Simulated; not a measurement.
The reference is ZnSiP2 in the chalcopyrite structure (space group I-42d, No. 122; a = 5.4185 Å, c = 10.5397 Å). Axes: x, y, z lie along a, b, c of the conventional cell.

The values are results of PBE (plane waves to 420 eV, PAW, no SOC), not measurements.

Strains are applied to the cell and any free atomic positions relax.

One change was made to it. Results:

```csv
quantity,base,after
energy relative to the base (free energy F),0 meV/atom,+4.1 meV/atom
"pressure (mean of the normal stresses, compression positive)",0.00 GPa,2.02 GPa
"valence-band top at Γ (three highest levels, from the VBM)","0.00, -0.13, -0.13 eV","0.00, -0.23, -0.23 eV"
electron mass,"1.5 mₑ along c, 0.26 mₑ across (at Γ)","1.7 mₑ along z, 0.26 mₑ across (at Γ)"
band gap,1.36 eV,1.15 eV
```

Q: Which of these changes matches the shifts?
(A) uniaxial strain ε_zz = −1.50 %
(B) uniaxial strain ε_zz = −2.25 %
(C) uniaxial strain ε_zz = −3.00 %
(D) uniaxial strain ε_zz = −0.75 %

A: B, uniaxial strain ε_zz = −2.25 %. For comparison, the band gap in the other runs: uniaxial strain ε_zz = −1.50 % gives 1.22 eV; uniaxial strain ε_zz = −0.75 % gives 1.29 eV; uniaxial strain ε_zz = −3.00 % gives 1.08 eV.

Effective masses come from finite differences of ±0.01 Å⁻¹. No phonon test of stability was made.

The program is a code for electronic structure.
